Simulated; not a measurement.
A structure of Zr-slab on HfS2 (a run towards one local minimum of the spacing) (HfS2 octahedral (1T); with S of the lower layer towards Zr of the upper; layers strained to one cell) off equilibrium:

```xyz
25
Lattice="6.2661 0.0000 0.0000 -3.1330 5.4266 0.0000 0.0000 0.0000 31.4800" Properties=species:S:1:pos:R:3 pbc="T T T"
S     -1.0443     5.4266     9.0000
S      2.0887     3.6177     9.0000
S     -1.0443     1.8089     9.0000
Hf     0.0000     0.0000    10.4500
Hf     0.0000     3.6177    10.4500
Hf     3.1330     1.8089    10.4500
S      1.0443     1.8089    11.9000
S      1.0443     5.4266    11.9000
S     -2.0887     3.6177    11.9000
Zr    -1.5665     4.5222    14.8000
Zr     0.0000     1.8089    14.8000
Zr     1.5665     4.5222    14.8000
Zr     3.1330     1.8089    14.8000
Zr     0.0000     0.0000    17.3600
Zr    -1.5665     2.7133    17.3600
Zr     3.1330     0.0000    17.3600
Zr     1.5665     2.7133    17.3600
Zr    -1.5665     4.5222    19.9200
Zr     0.0000     1.8089    19.9200
Zr     1.5665     4.5222    19.9200
Zr     3.1330     1.8089    19.9200
Zr     0.0000     0.0000    22.4800
Zr    -1.5665     2.7133    22.4800
Zr     3.1330     0.0000    22.4800
Zr     1.5665     2.7133    22.4800
```

The numbers are results of PBE+D3(BJ) (plane waves to 420 eV, PAW), not measurements. Spin–orbit coupling is left out. Its k-point mesh 6×6×1, Fermi–Dirac width 0.05 eV. A dipole correction is on.

Question: What forces act on the atoms (eV/Å, in the order given)?

Answer: 
| atom | Fx | Fy | Fz |
|---|---|---|---|
| S1 | -0.001 | 0.014 | 0.098 |
| S2 | 0.013 | -0.006 | 0.098 |
| S3 | -0.012 | -0.008 | 0.098 |
| Hf4 | 0.000 | 0.000 | -0.634 |
| Hf5 | 0.000 | 0.000 | -0.609 |
| Hf6 | 0.000 | 0.000 | -0.760 |
| S7 | 0.148 | 0.006 | 1.395 |
| S8 | -0.079 | 0.125 | 1.395 |
| S9 | -0.068 | -0.131 | 1.395 |
| Zr10 | -0.149 | -0.277 | -0.573 |
| Zr11 | 0.315 | 0.009 | -0.573 |
| Zr12 | -0.165 | 0.268 | -0.573 |
| Zr13 | 0.000 | 0.000 | -0.697 |
| Zr14 | 0.000 | 0.000 | -0.265 |
| Zr15 | -0.094 | 0.018 | -0.261 |
| Zr16 | 0.062 | 0.072 | -0.261 |
| Zr17 | 0.032 | -0.090 | -0.261 |
| Zr18 | -0.002 | 0.006 | 0.432 |
| Zr19 | -0.005 | -0.005 | 0.432 |
| Zr20 | 0.006 | -0.002 | 0.432 |
| Zr21 | 0.000 | 0.000 | 0.439 |
| Zr22 | 0.000 | 0.000 | -0.196 |
| Zr23 | 0.007 | -0.002 | -0.182 |
| Zr24 | -0.005 | -0.005 | -0.182 |
| Zr25 | -0.002 | 0.007 | -0.182 |
